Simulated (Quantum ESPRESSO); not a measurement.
Quantum ESPRESSO run on a (001) slab of ZrB2 (cut from a parent of space group no. 191; 9 atoms in the cell): self-consistent single point

Method of the run: PBE, GBRV 1.5 ultrasoft (PBE) pseudopotentials (plane waves; Quantum ESPRESSO).

This input was run:

```fortran
&CONTROL
    calculation = 'scf'
    prefix = 'zrb2'
    outdir = './work'
    pseudo_dir = './'
    tprnfor = .true.
    tstress = .true.
/
&SYSTEM
    ibrav = 0
    nat = 9
    ntyp = 2
    ecutwfc = 40
    ecutrho = 320
    occupations = 'smearing'
    smearing = 'cold'
    degauss = 0.0099958
/
&ELECTRONS
    conv_thr = 1e-10
    mixing_beta = 0.3
/
ATOMIC_SPECIES
Zr    91.2240  zr_pbe_v1.uspp.F.UPF
B     10.8100  b_pbe_v1.4.uspp.F.UPF
ATOMIC_POSITIONS {crystal}
Zr    0.000000000    0.000000000    0.392918000
Zr    0.000000000    0.000000000    0.535694000
Zr    0.000000000    0.000000000    0.678470000
B     0.333333333    0.666666667    0.321530000
B     0.666666667    0.333333333    0.321530000
B     0.333333333    0.666666667    0.464306000
B     0.666666667    0.333333333    0.464306000
B     0.333333333    0.666666667    0.607082000
B     0.666666667    0.333333333    0.607082000
K_POINTS {automatic}
6 6 1  0 0 0
CELL_PARAMETERS {angstrom}
   3.240056112     0.000000000     0.000000000
  -1.620028056     2.805970903     0.000000000
   0.000000000     0.000000000    24.881000000
```

Output (repeated stretches shortened):

```
     Message from routine setup:
     using ibrav=0 with symmetry is DISCOURAGED, use correct ibrav instead
     G-vector sticks info
     --------------------
     sticks:   dense  smooth     PW     G-vecs:    dense   smooth      PW
     Sum         823     421    121               147549    52305    8841

     bravais-lattice index     =            0
     lattice parameter (alat)  =       6.1228  a.u.
     unit-cell volume          =    1526.5117 (a.u.)^3
     number of atoms/cell      =            9
     number of atomic types    =            2
     number of electrons       =        54.00
     number of Kohn-Sham states=           32
     kinetic-energy cutoff     =      40.0000  Ry
     charge density cutoff     =     320.0000  Ry
     scf convergence threshold =      1.0E-10
     mixing beta               =       0.3000
     number of iterations used =            8  plain     mixing
     Exchange-correlation=  SLA  PW   PBX  PBC
                           (   1   4   3   4   0   0   0)

     crystal axes: (cart. coord. in units of alat)
               a(1) = (   1.000000   0.000000   0.000000 )
               a(2) = (  -0.500000   0.866025   0.000000 )
               a(3) = (   0.000000   0.000000   7.679188 )

     reciprocal axes: (cart. coord. in units 2 pi/alat)
               b(1) = (  1.000000  0.577350 -0.000000 )
               b(2) = (  0.000000  1.154701  0.000000 )
               b(3) = (  0.000000 -0.000000  0.130222 )

     ./zr_pbe_v1.uspp.F.UPF
     Pseudo is Ultrasoft + core correction, Zval = 12.0
     Using radial grid of  887 points,  6 beta functions with:
     Q(r) pseudized with  6 coefficients,  rinner =    1.200   1.200   1.200
                                                       1.200   1.200

     ./b_pbe_v1.4.uspp.F.UPF
     Pseudo is Ultrasoft + core correction, Zval =  3.0
     Using radial grid of  781 points,  4 beta functions with:
     Q(r) pseudized with  8 coefficients,  rinner =    1.100   1.100   1.100

     atomic species   valence    mass     pseudopotential
     Zr               12.00    91.22400     Zr( 1.00)
     B                 3.00    10.81000     B ( 1.00)

     12 Sym. Ops. (no inversion) found

   Cartesian axes

     site n.     atom                  positions (alat units)
         1        Zr     tau(   1) = (   0.0000000   0.0000000   3.0172912  )
         2        Zr     tau(   2) = (   0.0000000   0.0000000   4.1136949  )
         3        Zr     tau(   3) = (   0.0000000   0.0000000   5.2100987  )
         4        B      tau(   4) = (  -0.0000000   0.5773503   2.4690893  )
         5        B      tau(   5) = (   0.5000000   0.2886751   2.4690893  )
         6        B      tau(   6) = (  -0.0000000   0.5773503   3.5654931  )
         7        B      tau(   7) = (   0.5000000   0.2886751   3.5654931  )
         8        B      tau(   8) = (  -0.0000000   0.5773503   4.6618968  )
         9        B      tau(   9) = (   0.5000000   0.2886751   4.6618968  )

     number of k points=     7  Marzari-Vanderbilt smearing, width (Ry)=  0.0100
                       cart. coord. in units 2pi/alat
        k(    1) = (   0.0000000   0.0000000   0.0000000), wk =   0.0555556
        k(    2) = (   0.0000000   0.1924501   0.0000000), wk =   0.3333333
        k(    3) = (   0.0000000   0.3849002   0.0000000), wk =   0.3333333
        k(    4) = (   0.0000000  -0.5773503   0.0000000), wk =   0.1666667
        k(    5) = (   0.1666667   0.2886751   0.0000000), wk =   0.3333333
        k(    6) = (   0.1666667   0.4811252   0.0000000), wk =   0.6666667
        k(    7) = (   0.3333333   0.5773503   0.0000000), wk =   0.1111111

     Dense  grid:   147549 G-vectors     FFT dimensions: (  36,  36, 270)

     Smooth grid:    52305 G-vectors     FFT dimensions: (  25,  25, 192)

     Initial potential from superposition of free atoms

     starting charge      53.9919, renormalised to      54.0000

     negative rho (up, down):  1.844E-01 0.000E+00

     Self-consistent Calculation

     iteration #  1     ecut=    40.00 Ry     beta= 0.30
     Davidson diagonalization with overlap
     ethr =  1.00E-02,  avg # of iterations =  2.0

     negative rho (up, down):  1.859E-01 0.000E+00

     total energy              =    -333.60470744 Ry
     estimated scf accuracy    <       6.11504878 Ry

     iteration #  2     ecut=    40.00 Ry     beta= 0.30
     Davidson diagonalization with overlap
     ethr =  1.00E-02,  avg # of iterations =  8.1
     Minimization algorithm failed to find Fermi energy: reverting to bisection
     Possible cause: smearing is larger than the electronic band-gap.

     negative rho (up, down):  1.856E-01 0.000E+00

     total energy              =    -320.04010122 Ry
     estimated scf accuracy    <     859.57435660 Ry

     iteration #  3     ecut=    40.00 Ry     beta= 0.30
     Davidson diagonalization with overlap
     ethr =  1.00E-02,  avg # of iterations =  8.7

     negative rho (up, down):  1.862E-01 0.000E+00

     total energy              =    -336.00044048 Ry
     estimated scf accuracy    <       2.35385309 Ry

   [... 16 blocks of this kind left out ...]

     iteration # 20     ecut=    40.00 Ry     beta= 0.30
     Davidson diagonalization with overlap
     ethr =  1.28E-12,  avg # of iterations =  2.1

     negative rho (up, down):  1.905E-01 0.000E+00

     total energy              =    -336.15391782 Ry
     estimated scf accuracy    <          1.8E-10 Ry

     iteration # 21     ecut=    40.00 Ry     beta= 0.30
     Davidson diagonalization with overlap
     ethr =  3.34E-13,  avg # of iterations =  1.6

     negative rho (up, down):  1.905E-01 0.000E+00

     End of self-consistent calculation

          k = 0.0000 0.0000 0.0000 (  6551 PWs)   bands (ev):

   -45.6179 -45.0810 -44.9459 -23.9041 -23.4182 -23.2208 -23.2208 -23.2004
   -22.7760 -22.7760 -22.6256 -22.6256  -8.4271  -7.5649  -6.1965  -2.5151
    -1.0318   0.6534   1.2934   1.2934   1.9655   1.9655   2.2971   3.1472
     3.4101   3.4101   3.8679   4.2240   4.2240   4.7999   4.7999   5.1509

          k = 0.0000 0.1925 0.0000 (  6491 PWs)   bands (ev):

   -45.5976 -45.0592 -44.9243 -23.8727 -23.3979 -23.3759 -23.2608 -23.1633
   -22.9712 -22.8190 -22.8186 -22.6681  -7.9579  -7.2401  -5.8858  -1.8943
    -0.6679  -0.1813   0.2171   1.0111   1.0328   1.0848   1.6078   2.1848
     2.7130   2.7775   3.2389   3.8125   4.4978   4.9873   5.1719   5.5346

   [... 5 blocks of this kind left out ...]

     the Fermi energy is     3.4014 ev

!    total energy              =    -336.15391783 Ry
     estimated scf accuracy    <          5.3E-11 Ry
     smearing contrib. (-TS)   =       0.00099692 Ry
     internal energy E=F+TS    =    -336.15491474 Ry

     The total energy is F=E-TS. E is the sum of the following terms:
     one-electron contribution =   -2946.56941529 Ry
     hartree contribution      =    1480.00165540 Ry
     xc contribution           =     -71.00437696 Ry
     ewald contribution        =    1201.41722211 Ry

     convergence has been achieved in  21 iterations

     negative rho (up, down):  1.905E-01 0.000E+00

     Forces acting on atoms (cartesian axes, Ry/au):

     atom    1 type  1   force =     0.00000000    0.00000000   -0.04191033
     atom    2 type  1   force =     0.00000000    0.00000000    0.00439195
     atom    3 type  1   force =     0.00000000   -0.00000000   -0.04860716
     atom    4 type  2   force =     0.00000000    0.00000000    0.02571917
     atom    5 type  2   force =     0.00000000    0.00000000    0.02571917
     atom    6 type  2   force =     0.00000000    0.00000000    0.00034930
     atom    7 type  2   force =    -0.00000000    0.00000000    0.00034930
     atom    8 type  2   force =     0.00000000    0.00000000    0.01699430
     atom    9 type  2   force =     0.00000000    0.00000000    0.01699430

     Total force =     0.077712     Total SCF correction =     0.000038

     negative rho (up, down):  1.905E-01 0.000E+00
          total   stress  (Ry/bohr**3)                   (kbar)     P=      -60.61
  -0.00046963  -0.00000000   0.00000000          -69.08       -0.00        0.00
  -0.00000000  -0.00046963   0.00000000           -0.00      -69.08        0.00
  -0.00000000   0.00000000  -0.00029678           -0.00        0.00      -43.66

   JOB DONE.
```

The run converged in 21 iterations.

The starting cell comes from a database of computed structures (which also holds hypothetical and non-ambient phases and stackings), without a prior relaxation at this level. The slab is cut from that crystal, and its faces are unrelaxed. Its lattice was rescaled in the plane by a random factor within 2.5 % of one. Spin polarisation is off, though cut faces can carry moments; the slab shows no gap. The two faces of this cut differ, and no dipole correction was used. Forces in this geometry exceed 1 eV/Å.

Cost on one core of a shared machine: roughly 2 min.
